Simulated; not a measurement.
Starting structure for F on the 1x1 (0001) surface of hcp Y, one in a 1x1 cell, started at the site 'bridge Y-Y (span 3.7 Å)'.

```
CELL_PARAMETERS angstrom
      3.65768     0.00000     0.00000
     -1.82884     3.16765     0.00000
      0.00000     0.00000    28.00000
ATOMIC_POSITIONS crystal
  Y  0.66667 0.33333 0.34940
  Y  0.33333 0.66667 0.44821
  Y  0.66667 0.33333 0.55179
  Y  0.33333 0.66667 0.65060
  F  0.33333 0.16667 0.71346
```

Method: PBE (plane waves to 420 eV, PAW).

Model: 5-atom slab, 8.4 Å thick at the start under the adsorbate (thin: gaps and levels are the slab's own), 10x10x1 mesh, Fermi-Dirac 0.1 eV, dipole correction, 2 atoms held, the rest relaxed; symmetry of the start imposed; no spin, no spin-orbit, no U, no dispersion correction. Held atoms (counted from 1): 1, 2.

Task: Which atoms move most when this structure relaxes, how far, and what energy is gained?

Result: the energy falls by 0.79 eV. At the end it is bonded to 3 Y. In PBE it is, or lies within 0.03 eV of, the lowest of the starts that converged. Moves over a fifth of the largest (Å, atoms counted from 1):

```tsv
atom	Δx	Δy	Δz
F5	-0.76	-0.44	-0.52
```

Path of the relaxation:

| step | E − E_final (eV) | largest force component (eV/Å) |
|---|---|---|
| 1 | 0.788 | 2.906 |
| 2 | 0.119 | 0.645 |
| 3 | 0.071 | 0.392 |
| 4 | 0.034 | 0.102 |
| 6 | 0.005 | 0.063 |
| 7 | 0.001 | 0.018 |
| 8 | 0.001 | 0.018 |
| 9 | 0.000 | 0.026 |
